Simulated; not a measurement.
Start of a relaxation of zinc blende ZnTe, (110) cell, strained to CdTe (held in plane at the lattice of CdTe):

```xyz
4
Lattice="4.6798 0.0000 0.0000 0.0000 6.6163 0.0000 0.0000 0.0000 4.1510" Properties=species:S:1:pos:R:3 pbc="T T T"
Zn     0.0000     0.0000     0.0000
Te     2.3399     1.6541     0.0000
Zn     2.3399     3.3081     2.0755
Te     0.0000     4.9622     2.0755
```

Method: PBE (plane waves to 420 eV, PAW). No spin–orbit coupling. Its k-point mesh 7×5×8, Fermi–Dirac width 0.01 eV.

Held fixed: cell quantities a, b, angles; free forces relaxed under 0.01 eV/Å.

What does it relax into, and how much energy is released?

The energy falls by 0.028 eV, and the end has space group Imm2, which the start had and the run cannot lower.

```xyz
4
Lattice="4.6798 0.0000 0.0000 0.0000 6.6163 0.0000 0.0000 0.0000 4.2197" Properties=species:S:1:pos:R:3 pbc="T T T"
Zn     0.0000     0.0300     0.0000
Te     2.3399     1.6241     0.0000
Zn     2.3399     3.3381     2.1099
Te     0.0000     4.9322     2.1099
```
